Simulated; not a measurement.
A structure of (Ru,Ta) alloy cell Ru7Ta (hexagonal close-packed start) off equilibrium:

```
CELL_PARAMETERS angstrom
      0.03495    -4.77333    -4.40357
     -0.03495     4.77333    -4.40357
      5.47898    -0.04037     4.40357
ATOMIC_POSITIONS crystal
  Ru 0.56978 0.41829 0.22782
  Ru 0.21800 0.56437 0.02477
  Ru 0.71041 0.05678 0.02477
  Ru 0.33025 0.16087 0.73500
  Ru 0.46217 0.79655 0.52118
  Ru 0.97463 0.30902 0.52118
  Ru 0.05953 0.90805 0.22782
  Ru 0.82413 0.65474 0.73500
  Ta 0.52260 0.19360 0.46620
  Ru 0.17200 0.33944 0.26144
  Ru 0.68018 0.83884 0.26901
  Ru 0.28705 0.94243 0.97948
  Ru 0.42973 0.59386 0.77359
  Ta 0.93946 0.08599 0.77545
  Ru 0.03555 0.68899 0.47453
  Ru 0.78454 0.44820 0.98274
```

Calculation: PBE (plane waves to 420 eV, PAW). No spin–orbit coupling; the runs are not spin-polarised. Its k-point mesh 6×6×6, Fermi–Dirac width 0.05 eV.

Question: What forces act on the atoms (eV/Å, in the order given), and what is the pressure?

Answer: 
```csv
atom,Fx,Fy,Fz
Ru1,0.645,-0.193,0.047
Ru2,-0.612,-0.333,-0.107
Ru3,-0.612,-0.333,0.107
Ru4,0.286,0.194,0.152
Ru5,-0.827,-0.561,0.127
Ru6,-0.827,-0.561,-0.127
Ru7,0.645,-0.193,-0.047
Ru8,0.286,0.194,-0.152
Ta9,0.916,-0.157,0.000
Ru10,0.056,0.203,0.000
Ru11,-0.564,0.116,0.000
Ru12,0.441,0.043,0.000
Ru13,-0.958,-0.212,0.000
Ta14,-0.440,0.374,0.000
Ru15,0.885,1.150,0.000
Ru16,0.680,0.269,0.000
```

Pressure: -0.46 GPa.
